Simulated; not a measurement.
Start from SnS in the rock salt structure (space group Fm-3m, No. 225; a = 5.7437 Å).

Calculations: unnamed code, PBEsol, PAW, cutoff 420 eV, without spin-orbit coupling.

Now apply this change: electron doping at 7.0×10^20 cm⁻³ (0.0332 per cell), with a uniform compensating background at fixed cell and a 300 K Fermi–Dirac width.

### Question
Predict the new Fermi level from band edge.

### Answer
The Fermi level relative to the doped band's edge (positive inside the band; to 0.05 eV) is +0.20 eV.

Charged cell with a jellium background: band edges are those of the host's band count, energies are not comparable with the neutral cell, and many-body gap narrowing is missing. Stability against distortions was not tested.
